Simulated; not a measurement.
**Fe8N: Fe → B**

The parent structure is Fe₈N (space group I4/mmm, No. 139; a = 5.569 Å, c = 6.143 Å; ferromagnetic; a cell from a computed database, its experimental status unchecked).

Perturbation: B takes the place of Fe on all its sites, then cell and atoms are relaxed.

Calculations: PBEsol (PAW, no spin-orbit coupling). k-mesh 14×14×14 (Γ-centred); smearing 0.05 eV (Fermi–Dirac), for the changed cell.

| quantity | base | changed | shift |
|---|---|---|---|
| volume per atom | 10.58 Å³ | 6.72 Å³ | -3.86 Å³ |
| density | 8.03 g/cm³ | 2.76 g/cm³ | -5.27 g/cm³ |
| lattice parameter a | 5.569 Å | 5.488 Å | -0.081 Å |
| c/a ratio | 1.103 | 0.732 | -0.371 |
| space group | I4/mmm (No. 139) | I4/mmm (No. 139) | – |
| shortest interatomic distance | 1.802 Å | 1.307 Å | -0.4942 Å |
| band gap | zero | zero | – |

Final structure:

```yaml
crystal:
  lattice:
    - [-2.74388, 2.74388, 2.00936]
    - [2.74388, -2.74388, 2.00936]
    - [2.74388, 2.74388, -2.00936]
  atoms:
    - { symbol: B, position: [0.25000, 0.75000, 0.50000] }
    - { symbol: B, position: [0.75000, 0.25000, 0.50000] }
    - { symbol: B, position: [0.32533, 0.32533, 0.00000] }
    - { symbol: B, position: [0.67467, 0.67467, 0.00000] }
    - { symbol: B, position: [0.26660, 0.26660, 0.53320] }
    - { symbol: B, position: [0.73340, 0.73340, 0.46680] }
    - { symbol: B, position: [0.26660, 0.73340, 0.00000] }
    - { symbol: B, position: [0.73340, 0.26660, 0.00000] }
    - { symbol: N, position: [0.00000, 0.00000, 0.00000] }
```

Cost of the whole job for the changed cell (relaxation, final SCF and bands): around 2.7 core-minutes (rough).

Other magnetic orders, which the real material may have, were not ruled out. Whether these cells are dynamically stable was not tested. As relaxed here, B8N is a hypothetical phase, not in the database extracts checked. Spin-polarised in the final run: base; the other runs are not. An odd electron count without spin: B8N. B8N changed shape or symmetry markedly on relaxing and may have left the parent's structure type.
